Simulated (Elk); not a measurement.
Input and output of a self-consistent single point for CoO (Fm-3m, 4 atoms in the cell) (Elk).

Method: PBE, all-electron FP-LAPW, Elk's shipped species files, default APW+lo basis in Elk.

The change in words: lattice scaled by 0.98. Reference geometry:
```
CoO
1.0
    4.22209     2.11104     2.11104
    2.11104     4.22209     2.11104
    2.11104     2.11104     4.22209
Co O
2 2
Direct
  0.00000   0.00000   0.00000
  0.50000   0.50000   0.50000
  0.25000   0.25000   0.25000
  0.75000   0.75000   0.75000
```
Moments meant for the start (each program seeds them in its own way; μB, in the order of the atoms Co Co O O): 3.0 -3.0 0.0 0.0.

Reference input (self-consistent single point, DFT, PBE, all-electron FP-LAPW, Elk's shipped species files, default APW+lo basis): xctype = 20; spinpol = true; swidth = 0.00183747 Ha; ngridk = 9 9 9; reducebf = 0.7; rmtscf = 0.89; nempty = 8 per atom; maxscl = 100; bfcmt = [[0.0, 0.0, -1.5], [0.0, 0.0, 1.5], [0.0, 0.0, 0.0], [0.0, 0.0, 0.0]]. This run's input differs from it in these lines:

```diff
@@ -28,5 +28,5 @@
 avec
-    4.2220860000    2.1110430000    2.1110430000
-    2.1110430000    4.2220860000    2.1110430000
-    2.1110430000    2.1110430000    4.2220860000
+    4.1376440000    2.0688220000    2.0688220000
+    2.0688220000    4.1376440000    2.0688220000
+    2.0688220000    2.0688220000    4.1376440000
```

Output (repeated stretches shortened):

```
│ Self-consistent loop started │
│ Loop number : 1 │
 total energy                :     -2945.15149833
 total moment                :  -0.1523087806E-16
│ Loop number : 2 │
 total energy                :     -2945.27127814
 total moment                :  -0.1084861284E-16
RMS change in Kohn-Sham potential (target) :    1.829487130     (  0.1000000000E-05)
Absolute change in total energy (target)   :   0.1197798085     (  0.1000000000E-03)
│ Loop number : 3 │
 total energy                :     -2945.29413499
 total moment                :   0.7411524207E-17
RMS change in Kohn-Sham potential (target) :    1.812208506     (  0.1000000000E-05)
   [... lines left out ...]
│ Loop number : 22 │
 total energy                :     -2937.56256242
 total moment                :   0.4221884500E-16
RMS change in Kohn-Sham potential (target) :   0.1476637570E-05 (  0.1000000000E-05)
Absolute change in total energy (target)   :   0.3740848706E-04 (  0.1000000000E-03)
│ Loop number : 23 │
 total energy                :     -2937.56246362
 total moment                :   0.4034672615E-16
RMS change in Kohn-Sham potential (target) :   0.9997505416E-06 (  0.1000000000E-05)
Absolute change in total energy (target)   :   0.8944168349E-04 (  0.1000000000E-03)
Convergence targets achieved

│ Loop number : 24 │

Energies :
 Fermi                       :     0.320364429433
 xc effective B-field        :    -0.265288375031
 external B-field            :      0.00000000000
 total energy                :     -2937.56249490
 (external B-field energy excluded from total)

Density of states at Fermi energy :    187.3698630
 (states/Hartree/unit cell)

Estimated indirect band gap :   0.7468562479E-04
 from k-point     78 to k-point     60
Estimated direct band gap   :   0.4543078448E-02
 at k-point     47

Charges :
 core                        :    28.00000000
 valence                     :    42.00000000
 interstitial                :    4.760019781
 muffin-tins (core leakage)
  species :    1 (Co)
   atom    1                 :    25.44420609     (  0.1871211395E-02)
   [... lines left out ...]

Moments :
 interstitial                :  -0.1213974674E-16
 muffin-tins
  species :    1 (Co)
   atom    1                 :   -2.391770056
   atom    2                 :    2.391770056
  species :    2 (O)
   atom    1                 :  -0.4513909242E-22
   atom    2                 :  -0.4513909242E-22
 total in muffin-tins        :  -0.9027818483E-22
 total moment                :  -0.1213983702E-16

│ Self-consistent loop stopped │
```

The run converged in 24 iterations. The count includes the last loop, which Elk runs after its targets are met. Against the reference run the free energy goes up by 26.6 meV/atom.

The starting cell has typed, rounded lattice constants, without a prior relaxation at this level. Its lattice was rescaled by a random factor within 2.5 % of one. For this run, on top of that: lattice scaled by 0.98. The magnetic order is the one reached from the typed start; others were not searched systematically. Values depend on the basis (sphere radii, cutoffs, local orbitals), which need not be converged. The log's line on a gap gives a spacing of levels on this mesh, which the program prints for metals too.

Cost on one core of a shared machine: roughly 4 min.
